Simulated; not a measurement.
**Hf, response to strain**

The reference is Hf in the hcp (Mg type) structure (space group P6_3/mmc, No. 194; a = 3.1174 Å, c = 4.9501 Å; relaxed with 0.1 eV smearing). Axes: x lies along a and z along c of the hexagonal cell.

Strains are applied to the cell and any free atomic positions relax.

The values are results of LDA (plane waves to 420 eV, PAW, without spin-orbit coupling), not measurements.

Candidates:
(a) uniaxial strain ε_zz = +2.50 %
(b) uniaxial strain ε_zz = +1.00 %
(c) uniaxial strain ε_zz = +1.50 %

Notes on the quantities. energy relative to the base: free energy F.

Q: Order them by energy relative to the base, lowest first.

A: (b) uniaxial strain ε_zz = +1.00 % (+1.4 meV/atom), (c) uniaxial strain ε_zz = +1.50 % (+3.0 meV/atom), (a) uniaxial strain ε_zz = +2.50 % (+8.3 meV/atom)

Whether these cells are dynamically stable was not tested. The final runs are not spin-polarised.

The program is a first-principles code.
